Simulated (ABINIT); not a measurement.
ABINIT run on CaSi3Pt (I4mm, 5 atoms in the cell): self-consistent single point.

Computed with LDA (PW92), norm-conserving pseudopotentials (PseudoDojo nc-sr-04 LDA standard) (plane waves; ABINIT).

The change in words: lattice scaled by 0.98. Reference geometry:
```
CELL_PARAMETERS angstrom
     -2.11513     2.11513     4.92165
      2.11513    -2.11513     4.92165
      2.11513     2.11513    -4.92165
ATOMIC_POSITIONS crystal
  Ca 0.00201 0.00201 0.00000
  Si 0.40241 0.40241 0.00000
  Si 0.26136 0.76136 0.50000
  Si 0.76136 0.26136 0.50000
  Pt 0.64427 0.64427 0.00000
```

Reference input (self-consistent single point, DFT, LDA (PW92), plane waves, norm-conserving pseudopotentials (PseudoDojo nc-sr-04 LDA standard)): pseudos = [Ca.upf, Si.upf, Pt.upf]; ecut = 42 Ha; occopt = 3; tsmear = 0.00499791 Ha; ngkpt = 9 9 9; nshiftk = 1; shiftk = 0 0 0; potentials = PseudoDojo nc-sr-04 LDA standard; nband = 27; kptopt = 1; nstep = 60; tolvrs = 1e-11. This run's input differs from it in these lines:

```diff
@@ -3,7 +3,7 @@
 pseudos "Ca.upf, Si.upf, Pt.upf"
-acell 10.8836066462 10.8836066462 10.8836066462
+acell 10.6659339580 10.6659339580 10.6659339580
 rprim
-        -0.3672510913    0.3672510913    0.8545485778
-         0.3672510913   -0.3672510913    0.8545485778
-         0.3672510913    0.3672510913   -0.8545485778
+        -0.3672510395    0.3672510395    0.8545486223
+         0.3672510395   -0.3672510395    0.8545486223
+         0.3672510395    0.3672510395   -0.8545486223
 natom 5
```

Output, abridged:

```
--- !BeginCycle
solver: {iscf: 7, nstep: 60, nline: 4, wfoptalg: 0, }
tolerances: {tolvrs: 1.00E-11, }
...

     iter   Etot(hartree)      deltaE(h)  residm     vres2
 ETOT  1  -181.93838202146    -1.819E+02 1.119E-01 3.412E+03
 ETOT  2  -181.83752226976     1.009E-01 3.222E-02 7.118E+03
 ETOT  3  -182.27686166554    -4.393E-01 8.643E-03 1.660E+02
 ETOT  4  -182.28597544414    -9.114E-03 6.119E-03 1.320E+01
 ETOT  5  -182.28661120709    -6.358E-04 3.925E-03 5.993E-01
   [... 5 lines left out ...]
 ETOT 11  -182.28665670034    -3.590E-11 1.168E-03 2.079E-08
 ETOT 12  -182.28665670034    -9.379E-13 1.215E-03 2.280E-10
 ETOT 13  -182.28665670034    -3.837E-12 8.560E-04 2.332E-11
 ETOT 14  -182.28665670035    -1.336E-12 7.992E-04 1.435E-12
 At SCF step   14       vres2   =  1.44E-12 < tolvrs=  1.00E-11 =>converged.

 Cartesian components of stress tensor (hartree/bohr^3)
  sigma(1 1)= -1.05944996E-04  sigma(3 2)=  0.00000000E+00
  sigma(2 2)= -1.05944996E-04  sigma(3 1)=  0.00000000E+00
  sigma(3 3)= -9.26566537E-05  sigma(2 1)=  0.00000000E+00

 ----iterations are completed or convergence reached----

 reduced coordinates (array xred) for    5 atoms
       0.002010000000      0.002010000000      0.000000000000
       0.402410000000      0.402410000000      0.000000000000
       0.261360000000      0.761360000000      0.500000000000
       0.761360000000      0.261360000000      0.500000000000
       0.644270000000      0.644270000000      0.000000000000
 cartesian forces (eV/Angstrom) at end:
    1      0.00000000000000     0.00000000000000    -0.06496925730680
   [... lines left out ...]
 Fermi (or HOMO) energy (hartree) =   0.35095   Average Vxc (hartree)=  -0.41788
 Fermi (or HOMO) energy (eV) =   9.54989   Average Vxc (eV)= -11.37115
   [... lines left out ...]
total_energy        : -1.82286656700346E+02
total_energy_eV     : -4.96027218802914E+03
band_energy         : -1.74726804971364E+01
...

-Cartesian components of stress tensor (GPa)         [Pressure=  2.9867E+00 GPa]
- sigma(1 1)= -3.11700887E+00  sigma(3 2)=  0.00000000E+00
- sigma(2 2)= -3.11700887E+00  sigma(3 1)=  0.00000000E+00
- sigma(3 3)= -2.72605241E+00  sigma(2 1)=  0.00000000E+00

 Calculation completed.
```

The run converged in 14 iterations. Against the reference run the free energy falls by 5.4 meV/atom, the pressure goes from -4.26 to 2.99 GPa and the largest force goes from 0.084 to 0.234 eV/Å.

The starting cell comes from a database of computed structures (which also holds hypothetical and non-ambient phases and stackings), without a prior relaxation at this level. For this run, on top of that: lattice scaled by 0.98. Spin polarisation is off.

Cost on one core of a shared machine: roughly 10 min.
